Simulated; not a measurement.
## Response to strain in GaN

The reference is GaN in the wurtzite structure (space group P6_3mc, No. 186; a = 3.2186 Å, c = 5.2435 Å).

Strains are applied to the cell and any free atomic positions relax.

All numbers come from PBE, no SOC, earlier PAW set.

Candidates:
(a) isotropic strain +3.74 %
(b) isotropic strain +0.86 %
(c) isotropic strain +4.11 %

Notes on the quantities. energy relative to the base: free energy F.

Q: Order them by energy relative to the base, highest first.

A: (c) isotropic strain +4.11 % (+83 meV/atom), (a) isotropic strain +3.74 % (+70 meV/atom), (b) isotropic strain +0.86 % (+4.1 meV/atom)

No phonon test of stability was made.
